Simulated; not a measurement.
The reference is KI in the rock salt structure (space group Fm-3m, No. 225; a = 7.182 Å). Axes: x, y, z lie along the cube axes.

Method: PBE (plane waves to 420 eV, PAW, no SOC).

Before the change:

* **Valley order**: Γ 3.86 eV; X along ⟨100⟩ 5.02 eV
* **Valence-band top at Γ**: 0.00, 0.00, 0.00 eV
* **Pressure**: 0.00 GPa

The change: a pure shear with ε_xy = ε_yx = 0.0086; the atoms relax in the strained cell.

Q: What does the calculation give for the valley order after the change?

A: The valley order (the lowest conduction-band minima on the path, energy above the VBM, named in the base's zone) changes from Γ 3.86 eV; X along ⟨100⟩ 5.02 eV to Γ 3.83 eV; X along [001] 4.99 eV; X along [100] 4.99 eV.

Q: What happens to the valence-band top at Γ?

A: The valence-band top at Γ (three highest levels, from the VBM) goes from 0.00, 0.00, 0.00 eV to 0.00, -0.02, -0.04 eV.

Q: Predict the new pressure.

A: The pressure (mean of the normal stresses, compression positive) is still 0.00 GPa.

With I present, leaving out spin-orbit coupling can change the band edges. The levels and masses belong to the bands next to the band gap. Stability against distortions was not tested.

The program is a quantum-chemistry and plane-wave code.
